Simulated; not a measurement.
Results of HSE06+SOC (plane waves, PAW) for cubic perovskite RbZnF₃.

Settings: plane-wave cutoff 460 eV, 6×6×6 k mesh, Fermi–Dirac smearing 0.01 eV, PAW data made under PBE.

Cell (measured lattice):

```xyz
5
Lattice="4.1220 0.0000 0.0000 0.0000 4.1220 0.0000 0.0000 0.0000 4.1220" Properties=species:S:1:pos:R:3 pbc="T T T"
Rb     0.0000     0.0000     0.0000
Zn     2.0610     2.0610     2.0610
F      2.0610     0.0000     2.0610
F      0.0000     2.0610     2.0610
F      2.0610     2.0610     0.0000
```

Problem. Give the computed band gap and smallest direct gap on the k points sampled.

Solution. 
band gap: 6.31 eV (on the SCF k mesh) (indirect)
smallest direct gap on the k points sampled: 7.55 eV

Note: cell and atoms aren't relaxed at this level (pressure 1.0 GPa).
